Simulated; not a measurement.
# YN: energy against volume

YN (rock salt, Fm-3m, 14.759 Å³/atom and stress up to 0.01 GPa in the relaxed cell, cube axes along x, y and z) under an equal strain ε along all three axes. PBE in a plane-wave DFT program (PAW, default set), 420 eV, 12×12×12 Γ-centred mesh, Fermi-Dirac smearing 0.05 eV; ions are relaxed, or left where forces stay under 0.02 eV/Å, within the symmetry of each cell.

Here V stands for volume and E for E less E0.

| volume (Å³/atom) | E less E0 (meV/atom) | pressure (GPa) |
|---|---|---|
| 13.4699 | ? | ? |
| 13.8908 | 28.24 | 10.97 |
| 14.1045 | 15.62 | 7.94 |
| 14.3204 | 6.84 | 5.12 |
| 14.5385 | 1.68 | 2.47 |
| 14.7588 | 0.00 | 0.00 |
| 14.9812 | 1.65 | -2.31 |
| 15.2060 | 6.41 | -4.47 |
| 15.4329 | 14.17 | -6.47 |
| 15.6621 | 24.77 | -8.35 |

Taking the third-order Birch-Murnaghan form, a cubic in V^(-2/3) for E over the 9 complete rows: With u = V^(-2/3) - 0.166, the rows have u = 0.007054, 0.005302, 0.003576, 0.001875, 0.000201, -0.001448, -0.003074, -0.004675, -0.006253. Least squares gives E = 0.037 - 243.29·u + 597269·u² + 572680·u³. Residuals (row less fit): -0.001, -0.002, 0.009, -0.004, -0.012, 0.010, -0.002, 0.000, -0.001; standard error 0.009 (degrees of freedom: 5). Its minimum lies at u = 0.000204, so V0 = (0.166204)^(-3/2) = 14.76. There d²E/du² = 1195000 and d³E/du³ = 3436000, so B0 = (4/9) × 14.76^(-7/3) × 1195000 × 0.160218 = 159 GPa (the last factor turns the table's units into GPa), and B0' = 4 + (2/3) × 0.166204 × (3436000)/1195000 = 4.3. B0' rests on the cubic coefficient alone and has a standard error of 0.1 from these residuals.

**Question.** Estimate the missing E (V = 13.4699); what did the run itself give?

**Answer.** u = 0.010641, so E = 0.037 - 243.29 × 0.010641 + 597269 × 0.010641² + 572680 × 0.010641³ = 65.767 meV/atom. The calculation gives 65.58 meV/atom, 0.187 meV/atom below the prediction (0.3 % of the range of E in the table). The row lies outside the fitted rows, so this is an extrapolation. From the scatter of the fitted rows alone, a prediction at this place has a standard error of 0.041 meV/atom, so the miss is 4.6 times that.

This level leaves no gap over 0.05 eV at strain -3.00 %. Other structures, which can take over under pressure, weren't tried. The same form fitted to the pressure column gives B0' = 4.2; series where the two differ by over 0.4 aren't shown. Rows are the converged runs of the series near zero and its far end, less any whose ions stayed unrelaxed beside relaxed ones; series whose fitted rows scatter by over a few per cent of the range, as at a crossing or softening among them, aren't shown in this form.
